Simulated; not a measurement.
Base system: LiTaO3 (space group R3c, No. 161).

```xyz
10
Lattice="2.5679 1.4826 4.5982 -2.5679 1.4826 4.5982 0.0000 -2.9651 4.5982" Properties=species:S:1:pos:R:3 pbc="T T T"
Li     0.0000     0.0000     9.7255
Li     0.0000     0.0000     2.8281
Ta     0.0000     0.0000    13.6296
Ta     0.0000     0.0000     6.7323
O     -0.6405     1.4369     8.0775
O      1.5647    -0.1638     8.0775
O     -0.9242    -1.2731     8.0775
O      1.0032     1.3187     5.7784
O      0.6405    -1.5282     5.7784
O     -1.6437     0.2094     5.7784
```

Level of theory: r2SCAN, scalar-relativistic without spin-orbit coupling, earlier PAW set.

Before the change:

| Item | Value |
|---|---|
| Volume per atom | 10.50 Å³ |

The change: cell and atoms relaxed at a pressure of 3 GPa.

Q: Estimate the effect on the volume per atom.

A: The volume per atom decreases by 0.22 Å³ (10.50 Å³ → 10.28 Å³).

Load acts through the strain it causes; cell and atoms are relaxed under it. Stability against distortions was not tested.
